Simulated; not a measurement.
Checking a run of the unnamed code on a sheet of TiSe2 (3 atoms in the cell). The aim is a self-consistent single point with DFT, PBEsol, plane waves, default PAW files made with PBE.

Cell that was meant: a = 3.6388 Å, b = 3.6388 Å, c = 16.9400 Å, α = 90.00°, β = 90.00°, γ = 120.00°.

Part of the input:

Unnamed-code input:
```yaml
    - { symbol: Ti, position_ang: [0.000000, 0.000000, 8.470012] }
    - { symbol: Se, position_ang: [-0.000002, 2.100862, 9.940016] }
    - { symbol: Se, position_ang: [1.819401, 1.050430, 7.000007] }
basis:
  ecutrho_ratio: 1
kpoints:
  mp_grid: { grid: [10, 10, 1] }
hamiltonian:
```

Log, with long lists cut:

```
   [... lines left out ...]
PAW frozen core: Se, regenerated for the run's functional, and the local potential with it
Initial density: superposition of atomic densities (neutral atoms: chi_scale 0, normalization atom), corrected by the library's trained network
Initial wavefunctions: pseudopotential atomic-orbital guess
Eigensolver: davidson
Functional: x = pbesol(κ = 0.804, μ = 0.12345679012345678), c = pbesol(β = 0.046)
SCF iter   1: F=—  HF=-13327.967503 eV  |F-HF|=—  |Δ(HF+E_count)|=         —  Δρ=2.70e-3  dr2=1.94e-2  ethr=1.77e-3  ⟨swp⟩=8.1  Hψ=1722  notcnv=0
all-band conjugate gradients solve this SCF's bands
preconditioner: auto → LDOS
SCF iter   2: F=—  HF=-13327.967458 eV  |F-HF|=—  |Δ(HF+E_count)|=   4.54e-5  Δρ=1.07e-3  dr2=1.74e-3  ethr=4.40e-5  ⟨swp⟩=2.1  Hψ=726  notcnv=0  defer=10
   [... lines left out ...]
SCF iter   6: F=—  HF=-13327.972173 eV  |F-HF|=—  |Δ(HF+E_count)|=   1.75e-7  Δρ=2.30e-5  dr2=9.20e-7  ethr=6.38e-8  ⟨swp⟩=1.9  Hψ=397  notcnv=0  defer=10
SCF iter   7: F=—  HF=-13327.972174 eV  |F-HF|=—  |Δ(HF+E_count)|=   1.25e-6  Δρ=6.83e-6  dr2=1.70e-7  ethr=2.09e-9  ⟨swp⟩=2.0  Hψ=678  notcnv=0  defer=10
SCF iter   8: F=-13327.972174 eV  HF=-13327.972174 eV  |F-HF|=8.66e-10  |Δ(HF+E_count)|=   3.53e-8  Δρ=1.03e-6  dr2=2.15e-9  ethr=2.27e-10  ⟨swp⟩=8.6  Hψ=1507  notcnv=0
SCF 1 converged in 8 iterations: F = -13327.972174 eV  dr2 = 2.15e-9
Free energy (F): -13327.972174 eV
Internal energy: -13327.970567 eV  (E = F + TS)
E sigma→0 (E₀):  -13327.971370 eV
Entropy (-TS):   -0.001608 eV (-0.536 meV/atom)
Fermi energy:    -0.335057 eV
--- Forces (eV/Å), atoms counted from 1 ---
  atom   1  Ti     0.00000000     0.00000000     0.00000000
  atom   2  Se     0.00000000    -0.00000000    -0.19411862
  atom   3  Se     0.00000000     0.00000000     0.19411862
--- Stress (GPa, compression-positive) ---
        5.459056       0.000000       0.000000
        0.000000       5.459056       0.000000
       -0.000000       0.000000       8.002034
  P = ⅓ Tr σ = 6.3067 GPa (63.067 kbar)
  The stress holds the Pulay correction, which leaves out the density cutoff's part. Without it, at fixed plane waves, as pw.x and ABINIT print it …
   [... lines left out ...]
```

Question: Can these results be used? Check the input.

Answer: The run is not sound. The fault is a density cutoff or grid that is too coarse. The density and potential grid has to resolve products of orbitals and any augmentation charge. To fix it, restore the density cutoff. The run converged in 8 iterations without an error; against the sound input the free energy drops by 811 meV/atom and the largest force goes from 0.062 to 0.194 eV/Å. The full log also holds (shortened here): “WARN basis.ecutrho_ratio = 1 (ecutrho = 420 eV) is below the records' recommended cutoff”.

The sound input it was made from differs as follows (other fixes are possible):
```diff
-basis:
-  ecutrho_ratio: 1
```

With that input, the run converged in 7 iterations: free energy E − TS (on the zero of these files) -13325.5387 eV; Fermi level (on the code's own zero) -0.39 eV; pressure averaged over the cell with its vacuum -1.22 GPa; largest force (vector length) 0.062 eV/Å (DFT, PBEsol, plane waves, default PAW files made with PBE).

On the sound input: the starting cell was generated: these elements placed on a structure prototype, without a prior relaxation; it need not be a known phase or ordering of this composition. Its lattice was rescaled in the plane by a random factor within 2.5 % of one. Spin polarisation is off, so a magnetic state, if there is one, cannot be reached.
